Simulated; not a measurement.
# AgI with two functionals, holes 5.0×10^20 cm⁻³

Start from AgI in the zinc blende structure (space group F-43m, No. 216; a = 6.6279 Å).

(Cell as relaxed with PBE.)

Levels (PAW): PBE (420 eV, without spin-orbit coupling); PBEsol (420 eV, spin-orbit coupling left out).

Each level relaxes its own structure.

```json
[
 {"base": "volume per atom", "PBE": "36.39 Å³", "PBEsol": "33.54 Å³"},
 {"base": "lattice parameter a", "PBE": "6.628 Å", "PBEsol": "6.450 Å"},
 {"base": "band gap", "PBE": "1.34 eV", "PBEsol": "1.20 eV"}
]
```

It is then changed as follows: holes 5.0×10^20 cm⁻³, on a uniform background at fixed cell.

| quantity | PBE | PBEsol |
|---|---|---|
| shift of the gap caused by the change | +0.03 eV | … |
| Fermi level relative to the doped band's edge (positive inside the band; to 0.05 eV) | +0.10 eV | … |
| gap character | direct at Γ | … |

### Question
Given the PBE results, estimate those of PBEsol.

### Answer

- shift of the gap caused by the change, PBEsol: +0.03 eV
- Fermi level relative to the doped band's edge (positive inside the band; to 0.05 eV), PBEsol: +0.10 eV
- gap character, PBEsol: direct at Γ

The two agree on the shift of the gap caused by the change, Fermi level from band edge and gap character. Neither level is exact; PBEsol is the comparison here, not a measurement.

Carriers are added with a uniform compensating background; total energy and stress of such cells depend on the potential's zero and are not compared; many-body gap narrowing is missing at this level. Spin-orbit coupling, missing from the scalar runs, can matter with I. Stability against distortions was not tested.
